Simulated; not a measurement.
# FeS2, pressure series

Consider FeS2 (space group Pa-3, No. 205; a = 5.404 Å; non-magnetic).

Cell and atoms are relaxed at each pressure.

The values are results of PBE (plane waves to 420 eV, PAW, no spin-orbit coupling), earlier PAW set, not measurements.

| case | band gap | shortest interatomic distance | smallest direct gap |
|---|---|---|---|
| base | 0.39 eV | 2.197 Å | 0.44 eV |
| pressure −2 GPa | 0.40 eV | 2.204 Å | 0.45 eV |
| pressure −1 GPa | 0.40 eV | 2.201 Å | 0.45 eV |
| pressure 0.3 GPa | 0.39 eV | 2.196 Å | 0.44 eV |
| pressure 0.7 GPa | 0.38 eV | 2.195 Å | 0.43 eV |
| pressure 1.5 GPa | 0.38 eV | 2.192 Å | 0.43 eV |
| pressure 3 GPa | … | … | … |
| pressure 5 GPa | 0.35 eV | 2.181 Å | 0.41 eV |
| pressure 7.5 GPa | 0.34 eV | 2.173 Å | 0.40 eV |
| pressure 10 GPa | 0.32 eV | 2.166 Å | 0.39 eV |

Task: What belongs in the blanks?

Result: 
- pressure 3 GPa, band gap: 0.37 eV
- pressure 3 GPa, shortest interatomic distance: 2.187 Å
- pressure 3 GPa, smallest direct gap: 0.42 eV

Load acts through the strain it causes; cell and atoms are relaxed under it. Stability against distortions was not tested. No other phases were tried under pressure. Seeded moments were not kept for the base. All final runs are without spin polarisation.

The program is an electronic-structure code.
